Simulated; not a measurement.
Consider the following.

```xyz
2
Lattice="-0.0028 2.2655 2.2694 2.2655 -0.0028 2.2694 2.2626 2.2626 0.0000" Properties=species:S:1:pos:R:3 pbc="T T T"
B      0.0000     0.0000    -0.0004
P      1.1313     1.1313     1.1351
```

Calculation: r2SCAN with spin-orbit coupling, rigid bands (plane waves, PAW). Condition of this run: uniaxial stress along [110] of 1 GPa (compression positive) (the target of the relaxation). Geometry: cell and atoms relaxed with r2SCAN, then loaded as said.

Question: What conductivity effective mass do dilute electrons have at 300 K?

Answer: 0.36 (x), 0.36 (y), 0.27 (z) mₑ.

Question: Predict the hole conductivity mass (n e² τ/σ) at 300 K, by direction if it differs.

Answer: About 0.40 mₑ along x, y and z, but it isn't isotropic: the conductivity tensor has a sizeable xy term, so holes are lighter along the stress axis [110] and heavier along [1-10].

Question: And the band gap?

Answer: 1.38 eV at this level; semilocal functionals usually fall short of the measured gap.

Rigid bands, one relaxation time for all states, no polarons.
